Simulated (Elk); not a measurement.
Input and output of a self-consistent single point for PtTe2 (P-3m1, 3 atoms in the cell) (Elk).

Method: Elk with PBE, all-electron FP-LAPW, Elk's shipped species files, APW+lo basis with extra local orbitals.

The change in words: lattice scaled by 0.98. Reference geometry:
```
CELL_PARAMETERS angstrom
      2.01500    -3.49008     0.00000
      2.01500     3.49008     0.00000
      0.00000     0.00000     5.22000
ATOMIC_POSITIONS crystal
  Te 0.33333 0.66667 0.25400
  Te 0.66667 0.33333 0.74600
  Pt 0.00000 0.00000 0.00000
```

Reference input (self-consistent single point, DFT, PBE, all-electron FP-LAPW, Elk's shipped species files, APW+lo basis with extra local orbitals): xctype = 20; rgkmax = 8; stype = 0; swidth = 0.00734986 Ha; ngridk = 10 10 7; tforce = true; gmaxvr = 18 1/bohr; lmaxapw = 10; lmaxo = 8; nxlo = 2; lorbcnd = true; lradstp = 2. This run's input differs from it in these lines:

```diff
@@ -52,5 +52,5 @@
 avec
-    2.0150000008   -3.4900823786    0.0000000000
-    2.0150000008    3.4900823786    0.0000000000
-    0.0000000000    0.0000000000    5.2200000000
+    1.9747000780   -3.4202808649    0.0000000000
+    1.9747000780    3.4202808649    0.0000000000
+    0.0000000000    0.0000000000    5.1156000000
```

The program printed (abridged):

```
│ Self-consistent loop started │
│ Loop number : 1 │
 total energy                :     -32042.1652924
│ Loop number : 2 │
 total energy                :     -32042.9193201
RMS change in Kohn-Sham potential (target) :   0.1529015206     (  0.1000000000E-05)
Absolute change in total energy (target)   :   0.7540276841     (  0.1000000000E-03)
│ Loop number : 3 │
 total energy                :     -32043.1150675
RMS change in Kohn-Sham potential (target) :   0.1463427263     (  0.1000000000E-05)
Absolute change in total energy (target)   :   0.3842543819     (  0.1000000000E-03)
│ Loop number : 4 │
   [... lines left out ...]
Absolute change in total energy (target)   :   0.1136355379E-02 (  0.1000000000E-03)
│ Loop number : 14 │
 total energy                :     -32040.6524484
RMS change in Kohn-Sham potential (target) :   0.1250223749E-06 (  0.1000000000E-05)
Absolute change in total energy (target)   :   0.2199703522E-03 (  0.1000000000E-03)
│ Loop number : 15 │
 total energy                :     -32040.6524531
RMS change in Kohn-Sham potential (target) :   0.1130235306E-06 (  0.1000000000E-05)
Absolute change in total energy (target)   :   0.5029657768E-04 (  0.1000000000E-03)
Convergence targets achieved

│ Loop number : 16 │

Energies :
 Fermi                       :     0.378177191996
 total energy                :     -32040.6524464

Density of states at Fermi energy :    33.96036673
 (states/Hartree/unit cell)

Estimated indirect band gap :   0.1768093528E-02
 from k-point     14 to k-point     44
Estimated direct band gap   :   0.1014440090E-01
 at k-point     44

Charges :
 core                        :    120.0000000
 valence                     :    62.00000000
 interstitial                :    7.415771697
 muffin-tins (core leakage)
  species :    1 (Te)
   atom    1                 :    49.00013216     (  0.2274509109E-02)
   atom    2                 :    49.00013216     (  0.2274509109E-02)
  species :    2 (Pt)
   atom    1                 :    76.58396398     (  0.9224443282E-03)
   [... lines left out ...]
   total force               :     0.00000000    0.00000000   -0.02507216
   total magnitude           :     0.02507216
 species :    2 (Pt)
  atom :    1
   Hellmann-Feynman          :     0.00000000    0.00000000   -0.00000000
   IBS                       :     0.00000000    0.00000000    0.00000000
   total force               :     0.00000000    0.00000000    0.00000000
   total magnitude           :     0.00000000
```

The run converged in 16 iterations. The count includes the last loop, which Elk runs after its targets are met. Against the reference run the total energy goes up by 88.6 meV/atom.

The starting cell has typed, rounded lattice constants, without a prior relaxation at this level. For this run, on top of that: lattice scaled by 0.98. Spin-orbit coupling is off. Spin polarisation is off. Values depend on the basis (sphere radii, cutoffs, local orbitals), which need not be converged. The log's line on a gap gives a spacing of levels on this mesh, which the program prints for metals too.

Cost on one core of a shared machine: roughly 3 min.
